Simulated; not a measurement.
Base system: SrRuO3 in the cubic perovskite structure (space group Pm-3m, No. 221; ferromagnetic; a cell from a computed database, its experimental status unchecked).

```xyz
5
Lattice="3.9071 0.0000 0.0000 0.0000 3.9071 0.0000 0.0000 0.0000 3.9071" Properties=species:S:1:pos:R:3 pbc="T T T"
Sr     1.9536     1.9536     1.9536
Ru     0.0000     0.0000     0.0000
O      1.9536     0.0000     0.0000
O      0.0000     1.9536     0.0000
O      0.0000     0.0000     1.9536
```

Method: PBEsol, no spin-orbit coupling.

One change was made to it. Results:

```json
[
 {"quantity": "lattice parameter a", "base": "3.907 Å", "after": "3.902 Å"},
 {"quantity": "band gap", "base": "zero", "after": "zero"},
 {"quantity": "magnetic state", "base": "ferromagnetic", "after": "ferromagnetic"}
]
```

**Question.** What was done to the base?
A. pressure −2 GPa
B. pressure 10 GPa
C. pressure −1 GPa
D. pressure 0.7 GPa

**Answer.** D, pressure 0.7 GPa. For comparison, the lattice parameter a in the other runs: pressure 10 GPa gives 3.845 Å; pressure −1 GPa gives 3.915 Å; pressure −2 GPa gives 3.922 Å.

The magnetic state is the one reached from the starting moments; the real material's order can differ, and small cells can't hold many antiferromagnetic ones. Load acts through the strain it causes; cell and atoms are relaxed under it. Stability against distortions was not tested. Competing high-pressure phases were not computed. No Hubbard U is applied, and correlation can decide whether such a compound is a metal. Many cubic perovskites are stable only at high temperature; tilts and polar distortions were not tested.
